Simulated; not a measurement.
Unnamed-code run on Ni3Al (Pm-3m, 4 atoms in the cell): self-consistent single point.

Level of theory: LDA (PW92), PAW files made with PBE (plane waves; the unnamed code).

```yaml
crystal:
  lattice:
    - [3.52716, 0.00000, 0.00000]
    - [0.00000, 3.52716, 0.00000]
    - [0.00000, 0.00000, 3.52716]
  atoms:
    - { symbol: Al, position: [0.00000, 0.00000, 0.00000] }
    - { symbol: Ni, position: [0.00000, 0.50000, 0.50000], spin: 0.5 }
    - { symbol: Ni, position: [0.50000, 0.00000, 0.50000], spin: 0.5 }
    - { symbol: Ni, position: [0.50000, 0.50000, 0.00000], spin: 0.5 }
```
(The spins are starting values, not results.)

Reference input (self-consistent single point, DFT, LDA (PW92), plane waves, PAW files made with PBE): basis.ecutwfc = 420 eV; kpoints.mp_grid.grid = 12 12 12; hamiltonian.xc = lda; hamiltonian.pseudopotentials = {kind: paw} (an earlier, softer set of the program's PAW files); magnetization.spin_polarized = true; scf.occupations.method = cold; scf.occupations.width = 0.2 eV. This run's input differs from it in these lines:

Unnamed-code input:
```diff
@@ -21,3 +21,3 @@
 scf:
-  occupations: { method: cold, width: 0.2 }
+  occupations: { method: cold, width: 0.025 }
 output:
```

Log, with long lists cut:

```
SCF iter   1: F=—  HF=-17832.612541 eV  |F-HF|=—  |Δ(HF+E_count)|=         —  Δρ=8.22e-2 (↑8.22e-2 ↓3.75e-2)  dr2=3.01e0  dr2_m=3.17e-1  M=0.658 μB ∫|m|=0.792 μB  β_m=0.30  ethr=3.10e-3  ⟨swp⟩=5.7  Hψ=22311  notcnv=0
Mixer restart at iter 1: flushing history
all-band conjugate gradients solve this SCF's bands
preconditioner: auto → Kerker (q_TF=auto, 2.850 Å⁻¹)
spin=Collinear: Kerker preconditioning applied to the charge; magnetization (m = ρ↑ − ρ↓) channel mixes plain (no charge-response kernel on spin).
   [... lines left out ...]
SCF iter  15: F=—  HF=-17834.868747 eV  |F-HF|=—  |Δ(HF+E_count)|=   1.29e-8  S|Δr|=    0.00e0  Δρ=7.23e-6 (↑7.23e-6 ↓2.20e-6)  dr2=1.96e-8  dr2_m=2.98e-9  M=0.655 μB ∫|m|=0.788 μB  β_m=0.84  ethr=1.16e-10  ⟨swp⟩=3.9  Hψ=18691  notcnv=0
SCF iter  16: F=-17834.868747 eV  HF=-17834.868747 eV  |F-HF|=3.10e-9  |Δ(HF+E_count)|=   3.26e-9  S|Δr|=    0.00e0  Δρ=3.78e-6 (↑1.46e-6 ↓3.78e-6)  dr2=6.06e-9  dr2_m=5.78e-10  M=0.654 μB ∫|m|=0.788 μB  ethr=3.44e-11  ⟨swp⟩=3.6  Hψ=17749  notcnv=0
SCF 1 converged in 16 iterations: F = -17834.868747 eV  dr2 = 6.06e-9
Stability not checked (fill_not_monotonic)
Magnetization: 0.6545 μB (28.8272 up, 28.1728 down)
Absolute magnetization: 0.7884 μB (∫|ρ↑−ρ↓|, with the PAW one-centre terms)
Spin contamination: 0.0043 ħ² per cell (⟨S²⟩ above its minimum at these occupations)
Per-site moments (μB) at R_I (Å): [(-0.013884880368627747, 1.0288074861611012), (0.23822768123667426, 1.0288074861611012), (0.2382276812366743, 1.0288074861611012), (0.23822768123667423, 1.0288074861611012)]
Free energy (F): -17834.868747 eV
Internal energy: -17834.868638 eV  (E = F + TS)
E sigma→0 (E₀):  -17834.868711 eV
   [... lines left out ...]
Fermi energy:    15.822227 eV
   [... lines left out ...]
  atom   1  Al     0.00000000    -0.00000000    -0.00000000
   [... zero for the other atoms too ...]
--- Stress (GPa, compression-positive) ---
       -8.081448      -0.000000      -0.000000
        0.000000      -8.081448       0.000000
        0.000000       0.000000      -8.081448
  P = ⅓ Tr σ = -8.0814 GPa (-80.814 kbar)
  The stress holds the Pulay correction. Without it, at fixed plane waves, as pw.x and ABINIT print it: P = -8.1455 GPa
```

The run converged in 16 iterations. Against the reference run the free energy falls by 2.1 meV/atom, the pressure goes from -8.26 to -8.08 GPa and the net moment grows noticeably for so weak a magnet (0.14 to 0.16 μB/atom). Both runs use the same 12 × 12 × 12 mesh; whether it is dense enough for the narrower smearing was not tested.

The starting cell has typed, rounded lattice constants, without a prior relaxation at this level. Its lattice was rescaled by a random factor within 2.5 % of one. The magnetic order is the one reached from the typed start; others were not searched systematically. With a pressure of about -8 GPa the cell is away from its equilibrium volume at this level. The unnamed code's pressure includes its estimate of the finite-basis (Pulay) stress.

Cost on one core of a shared machine: roughly 40 s.
